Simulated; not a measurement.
# Step by step: formation energy of the neutral Al_As + As_Al in AlAs (zinc blende, F-43m)

This concerns the formation energy of the neutral Al_As + As_Al in AlAs (zinc blende, F-43m). Reaction: 32 AlAs (zinc blende) → cell A.

A: a supercell of 64 sites of AlAs (zinc blende, F-43m) with Al on an As site (1 As at 2.48 Å and 3 Al at 2.49 Å); As on an Al site (1 Al at 2.48 Å and 3 As at 2.53 Å); the closest two of these centres are 2.5 Å apart; spin state with PBE: run without spin.

The program with PAW potentials; structures come from PBE relaxations, nuclei static, no net charge. The program runs with its PAW set soft_1. Other levels take these structures. The lattices are those relaxed with PBE, so at other levels the solids can be strained, which adds to the spread. Larger cells are relaxed from a start prepared with the learned potential CHGNet till forces fall under 0.03 eV/Å, which some starts already meet. A dispersion term (D3(BJ), or D4 for r2SCAN) was computed beside these levels and is taken off wherever the name lacks it. Space groups of crystals are read within 0.01 Å. Mesh and cell size may move defect energies by 0.1 eV or more. Cell A has symmetry R3m within 0.02 Å and got no random move, so less symmetric positions, which may lie lower, weren't tried.

Total energies of the cells in eV, at zero smearing width. They compare only within one column; the weights balance every element.

```tsv
cell	atoms	weight	r2SCAN	PBEsol
A: AlAs:Al_As + As_Al	64	+1	-172995.36787	-170826.14809
AlAs (zinc blende)	64	−1	-172999.92697	-170830.12270
```

r2SCAN: (-172995.36787) − (-172999.92697) = 4.559 eV.

PBEsol: (-170826.14809) − (-170830.12270) = 3.975 eV.
